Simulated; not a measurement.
Given:

```
YSb
1.0
    4.27424     0.00000     0.00000
    2.13712     3.70160     0.00000
    2.13712    -1.23387     3.57482
Y Sb
1 1
Direct
  0.00000   0.50000   0.50000
  0.00000   0.00000   0.00000
```

No spin polarisation.

Level of theory: PBEsol/PAW, without spin-orbit coupling. Γ-centred 16×16×16 mesh, Fermi–Dirac width 0.1 eV.

### Question
What is the computed band gap?

### Answer
Zero.

### Question
Predict the mean in-plane stress (compression positive).

### Answer
+1.1 GPa.

The cells carry an imposed strain or load. Whether these cells are dynamically stable was not tested. The final runs are not spin-polarised. The cell was made from YSb in the rock salt structure (space group Fm-3m, No. 225) by this change: biaxial strain −1.17 %, plane normal [111], relaxed out of plane.
